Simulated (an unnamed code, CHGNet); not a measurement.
**CsCl-type CoGa: enthalpy of formation by level of theory**

No measured value is used here.

```json
[
 {"level (code)": "CHGNet-r²SCAN", "value (eV/atom)": "-0.211"},
 {"level (code)": "LDA (unnamed code)", "value (eV/atom)": "-0.376"},
 {"level (code)": "PBE (unnamed code)", "value (eV/atom)": "-0.255"},
 {"level (code)": "PBE-D4 (unnamed code)", "value (eV/atom)": "-0.360"},
 {"level (code)": "r²SCAN (unnamed code)", "value (eV/atom)": "…"},
 {"level (code)": "r²SCAN-D4 (unnamed code)", "value (eV/atom)": "-0.209"},
 {"level (code)": "HSE06 (unnamed code)", "value (eV/atom)": "…"}
]
```

Problem. What belongs in the gaps?

Solution. 
- r²SCAN (unnamed code), value (eV/atom): -0.175
- HSE06 (unnamed code), value (eV/atom): -0.117

HSE06: exact exchange on metals is sensitive to the k mesh and can open a false gap. HSE06: the run warned that the count of filled bands differs between k points. Each level is taken at its own relaxed cells, except that the hcp Co reference under HSE06 is a single-point energy, not relaxed at that level. The unnamed code's density-functional and Hartree–Fock values are scalar-relativistic unless marked +SOC, with PAW data made under PBE.

Machine-learned potentials (CHGNet-r²SCAN) are trained on DFT data: a solid inside that data is no test of them.
